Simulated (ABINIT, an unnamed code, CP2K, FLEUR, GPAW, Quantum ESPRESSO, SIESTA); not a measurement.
# Be (P-1, 2 atoms in the cell) computed with different codes at matched settings

Self-consistent single point, at a second geometry (lattice scaled by 0.98). First geometry:

```xyz
2
Lattice="2.2648 0.0000 0.0000 -1.1324 1.9614 0.0000 0.0000 0.0000 3.5741" Properties=species:S:1:pos:R:3 pbc="T T T"
Be    -0.0048     1.3137     2.6818
Be     1.1372     0.6476     0.8923
```

Shared settings, as the unnamed code writes them: kpoints.mp_grid.grid = 13 13 8; scf.occupations.method = gaussian; scf.occupations.width = 0.272 eV. Potentials and cutoffs stand in the table.

```
code                                                                                                                                model  ΔF from the first geometry (meV/atom)  pressure (GPa)  largest force (eV/Å)           cutoff
----------------  -----------------------------------------------------------------------------------------------------------------------  -------------------------------------  --------------  --------------------  ---------------
SIESTA            GGA PBE, numerical atomic orbitals DZP, PseudoDojo PBE standard norm-conserving potentials (rewritten from UPF to PSML)                                   14.3            9.48                 0.074      grid 300 Ry
ABINIT                                                                                                        PBE, PAW (JTH v2.0 PBE PAW)                                   10.0            7.60                 0.065           544 eV
GPAW                                                                                         PBE, GPAW PAW datasets PBE (gpaw-data 1.0.1)                                   15.4            9.73                 0.064           800 eV
FLEUR                                                                        PBE, all-electron FLAPW (FLEUR), scalar-relativistic valence                                      –               –                 0.064  Kmax 4.1 1/bohr
unnamed                                                                                                            PBE, default PAW files                                   10.2            7.71                 0.064          default
CP2K                                                              PBE, GPW, DZVP-MOLOPT-SR-GTH basis, GTH-PBE potentials (GTH_POTENTIALS)                                   10.2            7.79                 0.069      grid 600 Ry
Quantum ESPRESSO                                                                        PBE, SSSP 1.1.2 efficiency (PBE) pseudopotentials                                   12.0            7.79                 0.064            40 Ry
```

For Quantum ESPRESSO (by 0.6 GPa) the energy change implies a higher mean pressure, against the two pressures, than for the other programs: a sign of finite-basis (Pulay) stress.

A dash marks a value that a program does not give, or that is left out as unsure.

The spread over the programs that give each value: ΔF from the first geometry within 5.4 meV/atom; pressure within 2.13 GPa; largest force within 0.010 eV/Å.

SIESTA and CP2K use small atom-centred bases, whose incompleteness enters pressures, forces and empty levels differently from a plane-wave cutoff. FLEUR treats all electrons, but the usual bases taken here (sphere radii, linearisation, local orbitals, empty states) were not tested for convergence, so the values are no reference for the others. The unnamed code's pressure is given at a fixed set of plane waves, as the other plane-wave codes print theirs; with its correction for the finite basis it is 7.75 GPa. In the pressure, SIESTA (by 1.73) and GPAW (by 1.98) lie more than 1 GPa from the median of the plane-wave programs.

The starting cell comes from a database of computed structures (which also holds hypothetical and non-ambient phases and stackings), without a prior relaxation at this level. Its atoms were displaced at random from the sites of space group no. 194. For this run, on top of that: lattice scaled by 0.98.

Left out of this page: Elk (not drawn, or without a comparable value).

Keys are those of the unnamed code.
